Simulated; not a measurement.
## MoS2 (1×1) on WS2 (1×1), started at antiparallel, no shift (WS2 trigonal-prismatic (1H); MoS2 trigonal-prismatic (1H); facing atoms over hollows or bridges; layers strained to one cell)

Values marked by level come from PBE+D3(BJ) (plane waves to 420 eV, PAW); PBE (plane waves to 420 eV, PAW); r2SCAN (plane waves to 500 eV, PAW); PBE+D3(BJ) with spin-orbit coupling (plane waves to 420 eV, PAW); HSE06 (plane waves to 420 eV, PAW). Geometries and values that name no level are of the first. Values not marked SOC have no spin–orbit coupling; the runs are not spin-polarised. Its k-point mesh 12×12×1, Fermi–Dirac width 0.01 eV. HSE06 ran on meshes of its own (9×9×1); its edges and gaps are taken over the mesh and over extra points off it, mostly where PBE has its edges. A dipole correction is on.

- gap between facing atomic planes = 2.94 Å
- step of the vacuum level across the stack (top less bottom) = +0.04 eV
- in-plane strain of MoS2 against the same sheet relaxed alone = +0.2 %
- interaction energy of the frozen layers = -32.4 meV/Å²
- interaction energy without the D3 term at this geometry = +7.3 meV/Å²
- interaction energy at r2SCAN, without a dispersion term, at this geometry = -0.8 meV/Å²
- r2SCAN gap over the mesh and listed points off it = 1.25 eV
- spacing and interaction energy when relaxed at plain PBE (a flat surface, so the spacing is loose) = 4.3 Å and -0.5 meV/Å²
- PBE gap over the mesh and listed points off it = 1.18 eV, indirect (lowest direct gap 1.55 eV)
- valence and conduction edges under the vacuum level of the lower face = 5.32 and 4.14 eV
- HSE06 gap at the same geometry = 1.64 eV
- PBE+SOC gap at the same geometry = 1.16 eV
- valence and conduction offsets, upper less lower, from the shift of the potential inside the sheets = -0.20 and -0.36 eV
- pair of offsets from the separate layers' vacuum levels = -0.24 and -0.41 eV
- alignment = type II (staggered)

```xyz
6
Lattice="3.1594 0.0000 0.0000 -1.5797 2.7361 0.0000 0.0000 0.0000 27.3600" Properties=species:S:1:pos:R:3 pbc="T T T"
S      1.5797     0.9120     9.0726
W      0.0000     1.8241    10.6481
S      1.5797     0.9120    12.2221
S      0.0000     1.8241    15.1585
Mo     1.5797     0.9120    16.7219
S      0.0000     1.8241    18.2868
```
